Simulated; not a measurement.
Start from Ir in the fcc (Cu type) structure (space group Fm-3m, No. 225; relaxed with 0.1 eV smearing).

```xyz
1
Lattice="0.0000 1.9356 1.9356 1.9356 0.0000 1.9356 1.9356 1.9356 0.0000" Properties=species:S:1:pos:R:3 pbc="T T T"
Ir     0.0000     0.0000     0.0000
```

Cartesian axes are those of the cell as printed.

Level of theory: PBE (PAW; 420 eV plane waves; no spin-orbit coupling), earlier PAW set.

Modification: tensile biaxial strain of 4.79 % in the plane normal to [001], as in epitaxy on a mismatched substrate; the out-of-plane cell vector and the atoms relax.

Q: Predict the new in-plane stress and energy relative to the base.

A: The mean in-plane stress (compression positive) amounts to -23.2 GPa; the energy increases by 111 meV/atom.

No phonon test of stability was made. All final runs are without spin polarisation.
